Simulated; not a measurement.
FeGe (model structure, from the WC type, P-6m2, No. 187) was calculated with PBE0 (plane waves, PAW).

Run with plane-wave cutoff 500 eV, 12×12×8 k mesh (along the axes of the cell as run), Fermi–Dirac smearing 0.05 eV, spin-polarised with parallel moments, scalar-relativistic PAW data made under PBE.

Cell (relaxed with r²SCAN):

FeGe is taken in the hexagonal space group P-6m2 (No. 187), Pearson symbol hP2. Conventional cell: a = b = 2.9872 Å, c = 3.4771 Å, α = β = 90.00°, γ = 120.00°. Fe on 1a is surrounded by 6 Ge at 2.449 Å (trigonal prismatic). Ge on 1f is surrounded by 6 Fe at 2.449 Å (trigonal prismatic). (Neighbours: up to the widest gap in distance over summed covalent radii, below 1.35, at either atom; cation-cation and far metal-metal contacts left out.)

Q: Give the computed magnetic moment (largest site, within a sphere).

A: 
- magnetic moment (largest site, within a sphere) = 2.33 μB

The run finds no gap.

Note: the magnetic order was assumed, not searched for or taken from measurement; hybrids on metals are sensitive to the k mesh and can open a false gap; the cell keeps the symmetry of its start, so it can be a saddle point; cell and atoms aren't relaxed at this level (pressure 1.6 GPa).

Moments are spin moments.

The result took about 40 core-minutes (a rough figure).

A model structure was made by putting elements into a prototype or built by hand; it is no filed structure, need not be a known phase, and can be a saddle point held by its symmetry.
